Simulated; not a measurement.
Consider the surface energy of the Ga2Pt(111) slab, the mean of its two faces. Reaction: 3 Ga2Pt (Fm-3m) → cell A.

Cell A: a slab of Ga2Pt (Fm-3m) cut along (111), 9 atoms, hexagonal cell of 4.25 Å (15.6 Å²), symmetry P-3m1 within 0.02 Å, 8.3 Å thick under 16 Å of vacuum, in-plane vectors held at the crystal's; planes from bottom to top: (Ga | Pt | Ga) × 3; all atoms within 0.5 Å of the crystal's sites, in a cell too small to show a reconstruction; the host is a cell whose start was taken from, or built on, an entry of a structure database, and that this text hasn't matched to a measured one; spin state with PBE: run without spin, k-point mesh 13×13×1.
```
Ga2Pt
1.0
    4.25092     0.00000     0.00000
    2.12546     3.68140     0.00000
    0.00000     0.00000    24.67715
Ga Pt
6 3
Direct
  0.66667   0.66667   0.39443
  0.00000   0.00000   0.33226
  0.00000   0.00000   0.53458
  0.33333   0.33333   0.46542
  0.33333   0.33333   0.66774
  0.66667   0.66667   0.60557
  0.33333   0.33333   0.36087
  0.66667   0.66667   0.50000
  0.00000   0.00000   0.63913
```

Reference: Ga2Pt (Fm-3m), 3 atoms in the cell, the relaxed perfect crystal repeated, atoms not moved again; this is a cell whose start was taken from, or built on, an entry of a structure database, and that this text hasn't matched to a measured one, k-point mesh 13×13×13 on the run's own vectors.

Plane-wave PAW calculations with the program, its default PAW set, cutoff 500 eV. The structures are at rest with PBE, within the held lattices; other levels are single points on them. Neutral cells; Fermi-Dirac smearing of at most 0.10 eV in the solids, energies taken to zero width. The lattices are those relaxed with PBE, so at other levels the solids can be strained. A dispersion term (D3(BJ), or D4 for r2SCAN) was computed beside these levels and is taken off wherever the name lacks it. No zero-point or thermal terms. The structures are the rest points that the relaxations reached, not proven lowest. Spin-orbit coupling is left out. No correction for cell size.

### Question
What value does r2SCAN give?

### Answer
0.90 J/m², for 3 Ga2Pt (Fm-3m) → cell A.
